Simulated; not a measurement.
## Co (space group Fd-3m, No. 227; ferromagnetic; a cell from a computed database, its experimental status unchecked)

```xyz
6
Lattice="0.0000 3.2045 3.2045 3.2045 0.0000 3.2045 3.2045 3.2045 0.0000" Properties=species:S:1:pos:R:3 pbc="T T T"
Co     4.8068     4.8068     4.8068
Co     3.2045     3.2045     3.2045
Co     2.4034     2.4034     0.8011
Co     2.4034     0.8011     2.4034
Co     0.8011     0.8011     0.8011
Co     0.8011     2.4034     2.4034
```

Method: PBEsol, PAW, cutoff 420 eV, scalar-relativistic without spin-orbit coupling. k-mesh 13×13×13 (Γ-centred); smearing 0.05 eV (Fermi–Dirac).

```yaml
volume_per_atom: 10.97 Å³
density: 8.92 g/cm³
band_gap: zero
magnetic_state: ferromagnetic
total_energy: -5092.762 eV/atom (σ→0; compares only within this code and set-up)
```

The magnetic state is the one reached from the starting moments; the real material's order can differ, and small cells can't hold many antiferromagnetic ones. Stability against distortions was not tested. This is not the structure that Co has at room temperature and ambient pressure.
